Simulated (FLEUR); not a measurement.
FLEUR run on V3Re (P1, 4 atoms in the cell): self-consistent single point.

Method: LDA (Perdew-Zunger), all-electron FLAPW (FLEUR), scalar-relativistic valence in FLEUR.

The change in words: lattice scaled by 0.98. Reference geometry:
```
CELL_PARAMETERS angstrom
      0.00000     3.00145     3.00145
      3.00145     0.00000     3.00145
      3.00145     3.00145     0.00000
ATOMIC_POSITIONS crystal
  V  0.76781 0.74881 0.74758
  V  0.25730 0.24710 0.25073
  V  0.98491 0.99468 0.99541
  Re 0.48998 0.50941 0.50629
```

Reference input (self-consistent single point, DFT, LDA (Perdew-Zunger), all-electron FLAPW (FLEUR), scalar-relativistic valence): Kmax = 3.6 1/bohr; GmaxXC = 14.4 1/bohr; xcFunctional = pz; jspins = 1; l_soc = F; mode = gauss; fermiSmearingEnergy = 0.00367493 Htr; mesh (inpgen div1-3) = 5 5 5; inpgen gamma flag = false; Gmax = 14.4 1/bohr; numbands = 0; maxIterBroyd = 15. This run's input differs from it in these lines:

```diff
@@ -3,5 +3,5 @@
 &input film=f /
-0.0000000000 3.0014500000 3.0014500000
-3.0014500000 -0.0000000000 3.0014500000
-3.0014500000 3.0014500000 -0.0000000000
+0.0000000000 2.9414210000 2.9414210000
+2.9414210000 -0.0000000000 2.9414210000
+2.9414210000 2.9414210000 -0.0000000000
 1.8897261246
@@ -46,5 +46,5 @@
          <bravaisMatrix>
-            <row-1>    0.0000000000000000     5.6719184766806698     5.6719184766806698</row-1>
-            <row-2>    5.6719184766806698     0.0000000000000000     5.6719184766806698</row-2>
-            <row-3>    5.6719184766806698     5.6719184766806698     0.0000000000000000</row-3>
+            <row-1>    0.0000000000000000     5.5584801071470560     5.5584801071470560</row-1>
+            <row-2>    5.5584801071470560     0.0000000000000000     5.5584801071470560</row-2>
+            <row-3>    5.5584801071470560     5.5584801071470560     0.0000000000000000</row-3>
          </bravaisMatrix>
```

Output (repeated stretches shortened):

```
 Iteration:     1   Distance:      15.65963745 me/bohr^3
 Iteration:     2   Distance:      14.09623919 me/bohr^3
 Iteration:     3   Distance:       6.11679556 me/bohr^3
 Iteration:     4   Distance:       5.14984192 me/bohr^3
 Iteration:     5   Distance:       4.23800686 me/bohr^3
   [... 14 lines left out ...]
 Iteration:    20   Distance:       0.00017680 me/bohr^3
 Iteration:    21   Distance:       0.00005516 me/bohr^3
 Iteration:    22   Distance:       0.00001666 me/bohr^3
 Iteration:    23   Distance:       0.00000991 me/bohr^3
 Reset of history
 Run finished successfully
 Stop message:
   Structural relaxation: new displacements generated

[file out, last iteration]
             iter=     24
[...]
          total density-effective poten   -3.3632131644E+04
          total charge density-energy d   -4.5417232776E+02
 Updated energy parameters for spin:           1
[...]
 fermi energy and band-weighting factors:
    0.930122    0.936796

[...]
FERMIE:
          first approx. to ef    (T=0)  :   0.513017 htr   (energy of the highest occ. eigenvalue)
          number of occ. states  (T=0)  :       1700
          first approx. to seigv (T=0)  : -27.421485 htr
          sum of weights of occ. states :  27.000000
          sum of semicore charge        :   0.000000 e
          fermi energy=   0.51373 har   work function= -13.97937 ev
   [... lines left out ...]
          total moment                 =     0.00000
 Direct bandgap for spin            1 :    5.2047515602244854E-003  Htr
   [... lines left out ...]
          interst. charge =       7.859327
          mt charge=             21.295264   21.289501   21.245968   72.309942
          total charge  =  144.000002
          zc=   144.000000     qfix=    1.000000
     t o t a l  e n e r g y
          sum of eigenvalues =            -11868.1131638800
          density-effective potential i   -33632.1316435436
          charge density-ex.-corr.energ     -454.1723277602
```

The run converged in 23 iterations. FLEUR gives forces in its relaxation mode, with a further iteration, so its stop message speaks of a relaxation. Against the reference run the total energy goes down by 14.9 meV/atom and the largest force goes from 1.142 to 1.403 eV/Å.

The starting cell comes from a database of computed structures (which also holds hypothetical and non-ambient phases and stackings), without a prior relaxation at this level. Its atoms were displaced at random from the sites of space group no. 225. For this run, on top of that: lattice scaled by 0.98. Spin-orbit coupling is off. Spin polarisation is off. Values depend on the basis (sphere radii, cutoffs, local orbitals), which need not be converged. Forces in this geometry exceed 1 eV/Å. The log's line on a gap gives a spacing of levels on this mesh, which the program prints for metals too.

Cost on one core of a shared machine: roughly 6 min.
